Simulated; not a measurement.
TlBr, alloy series

Consider TlBr in the CsCl type structure (space group Pm-3m, No. 221; a = 4.0530 Å).

The other end (x = 1) is SbBr in the CsCl type structure (space group Pm-3m, No. 221; a hypothetical phase, not in the database extracts checked): 27.03 Å³/atom, gap zero; this end may not be an ambient phase.

Sb replaces a fraction x of Tl; each row is one arrangement (x, atoms in the cell, starting space group or random), fully relaxed.

The values are results of PBE (plane waves to 420 eV, PAW, no spin-orbit coupling), earlier PAW set, not measurements.

Notes on the quantities. mixing energy: to 0.01 eV only: unlike meshes or grids; against an end that may be hypothetical; deviation of the volume from the linear: Vegard-type) interpolation.

```tsv
variant	density	mixing energy	shortest interatomic distance	deviation of the volume from the linear
base	7.09 g/cm³	–	3.510 Å	–
x(Sb) = 0.5, 8 atoms, R-3m	5.76 g/cm³	-0.15 eV/atom	2.668 Å	+16.2 %
x(Sb) = 0.5, 8 atoms, Pmma	5.02 g/cm³	-0.14 eV/atom	2.928 Å	+33.3 %
x(Sb) = 0.667, 6 atoms, P-3m1	5.55 g/cm³	-0.22 eV/atom	2.661 Å	+17.9 %
x(Sb) = 0.75, 8 atoms, I4/mmm	5.24 g/cm³	-0.18 eV/atom	2.877 Å	+23.3 %
x(Sb) = 0.75, 8 atoms, P4/mmm	5.95 g/cm³	-0.04 eV/atom	3.026 Å	+8.5 %
```

These are small ordered cells, not random alloys; other orderings at the same x differ. With Sb and Tl present, leaving out spin-orbit coupling can change the band edges. Whether these cells are dynamically stable was not tested. All final runs are without spin polarisation. Under x(Sb) = 0.5, 8 atoms, Pmma the cell changed shape so far that it is another structure. A zero or small gap of TlSbBr2 can be the functional's error rather than a property of the material.

The program is a first-principles code.
